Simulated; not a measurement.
InCuS2, response to strain

The parent structure is InCuS2 in the chalcopyrite structure (space group I-42d, No. 122).

```yaml
crystal:
  lattice:
    - [-2.78850, 2.78850, 5.61719]
    - [2.78850, -2.78850, 5.61719]
    - [2.78850, 2.78850, -5.61719]
  atoms:
    - { symbol: Cu, position: [0.75000, 0.25000, 0.50000] }
    - { symbol: Cu, position: [0.00000, 0.00000, 0.00000] }
    - { symbol: In, position: [0.25000, 0.75000, 0.50000] }
    - { symbol: In, position: [0.50000, 0.50000, 0.00000] }
    - { symbol: S, position: [0.09504, 0.12500, 0.47004] }
    - { symbol: S, position: [0.65496, 0.62500, 0.52996] }
    - { symbol: S, position: [0.37500, 0.90496, 0.02996] }
    - { symbol: S, position: [0.87500, 0.34504, 0.97004] }
```

Cartesian axes are those of the cell as printed.

Strains are applied to the cell and any free atomic positions relax; under stress the whole cell relaxes.

Levels (PAW): PBE (420 eV, no spin-orbit coupling); r2SCAN (500 eV, no spin-orbit coupling).

The base cell above is that of PBE; each level relaxes its own structures.

Notes on the quantities. energy relative to the base: free energy F.

```json
[
 {"case": "isotropic strain −4.40 %", "energy relative to the base, PBE": "+92 meV/atom", "energy relative to the base, r2SCAN": "+101 meV/atom"},
 {"case": "strain tensor (xx, yy, zz, yz, xz, xy) = (−0.03, −0.65, −0.86, +1.40, +0.00, +0.28) %", "energy relative to the base, PBE": "+3.2 meV/atom", "energy relative to the base, r2SCAN": "+3.4 meV/atom"},
 {"case": "tensor shear ε_yz = −3.24 %", "energy relative to the base, PBE": "+11 meV/atom", "energy relative to the base, r2SCAN": "+11 meV/atom"},
 {"case": "uniaxial stress, 5 GPa tension along z", "energy relative to the base, PBE": "+31 meV/atom", "energy relative to the base, r2SCAN": "+28 meV/atom"}
]
```

The two levels differ by at most about 9.2 meV/atom. They put the cases in the same order.

A case with no gap was solved on a k-mesh chosen for an insulator, which is coarse for it. Beyond what the load breaks, stability against distortions was not tested. The final runs are not spin-polarised.
